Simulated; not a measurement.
The (0001) surface of wurtzite GaN (2x2 Ga adatom at T4; a constructed slab, bottom: 3 H on 4 bottom sites)

Method: PBE (plane waves to 420 eV, PAW).

Set-up: 44 atoms, H3Ga21N20, 13.9 Å thick at the start with caps and adatoms (thin: gaps and levels are the slab's own); mesh 4x4x1; 0.025 eV smearing; dipole correction on; 8 atoms held, the rest relaxed; start symmetry kept, larger cells not searched; no spin, no spin-orbit, no U.

The gap of the slab on its k-mesh comes out as 0.29 eV. The highest filled level below the top vacuum level is 4.62 eV, the energy released by relaxation is 1.00 eV and the cost is very roughly 22 core-minutes.
